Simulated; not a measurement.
We consider SnSe (Fm-3m, No. 225, 2 atoms in the cell; start mp-2693; a measured phase of this formula has another space group), described by G0W0@HSE06 (hard PAW, contour deformation).

The same calculation (at the PBEsol cell, 26.104 Å³/atom) with different numerical settings; throughout: k mesh 2×2×2:

```
run  response cutoff (eV)  empty bands  quasiparticle gap on the mesh (eV)  quasiparticle gap at Γ (eV)  rough time
---  --------------------  -----------  ----------------------------------  ---------------------------  ----------
1                     100          218                               1.238                        7.195   40 core-s
2                     150          400                               1.164                        7.223   70 core-s
3                     200          616                               1.129                        7.235  100 core-s
4                     250          861                               1.110                        7.245  4 core-min
5                     300         1132                               1.100                        7.254  7 core-min
```

In the column quasiparticle gap on the mesh (eV) the first row differs from the last by +0.138 and the next to last by +0.010.

The last row is no converged limit: other settings stay fixed. The 2×2×2 mesh is coarse for the hybrid's exchange, so the gaps themselves can be well off; the rows show only how they change with response cutoff and empty bands together.

Spin–orbit coupling is not included.

Note: filled d or f shells below the valence bands can shift G0W0 gaps through exchange with them, which wasn't tested here. Note: GW on a hybrid start was not checked against another program.

A start named mp-… is a Materials Project structure, which need not be a measured phase.

The program is a code for electronic structure.
